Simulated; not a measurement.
Pressure series in Mo

Base system: Mo in the bcc (W type) structure (space group Im-3m, No. 229).

```yaml
crystal:
  lattice:
    - [-1.57544, 1.57544, 1.57544]
    - [1.57544, -1.57544, 1.57544]
    - [1.57544, 1.57544, -1.57544]
  atoms:
    - { symbol: Mo, position: [0.00000, 0.00000, 0.00000] }
```

Cell and atoms are relaxed at each pressure.

All numbers come from an electronic-structure code, r2SCAN, PAW, cutoff 500 eV, no SOC, earlier PAW set.

| case | shortest interatomic distance | density |
|---|---|---|
| base | 5.157 bohr | 10.19 g/cm³ |
| pressure −2 GPa | ___ | 10.11 g/cm³ |
| pressure −1 GPa | 5.163 bohr | ___ |
| pressure 1.8 GPa | 5.145 bohr | 10.25 g/cm³ |
| pressure 4.2 GPa | 5.131 bohr | 10.34 g/cm³ |
| pressure 9 GPa | 5.103 bohr | 10.51 g/cm³ |
| pressure 18 GPa | 5.057 bohr | 10.80 g/cm³ |
| pressure 30 GPa | 5.002 bohr | 11.16 g/cm³ |
| pressure 45 GPa | ___ | 11.56 g/cm³ |
| pressure 60 GPa | ___ | 11.94 g/cm³ |

Task: What belongs in the blanks?

Result: 
- pressure −2 GPa, shortest interatomic distance: 5.169 bohr
- pressure −1 GPa, density: 10.15 g/cm³
- pressure 45 GPa, shortest interatomic distance: 4.943 bohr
- pressure 60 GPa, shortest interatomic distance: 4.891 bohr

Load acts through the strain it causes; cell and atoms are relaxed under it. No phonon test of stability was made. Competing high-pressure phases were not computed. All final runs are without spin polarisation.
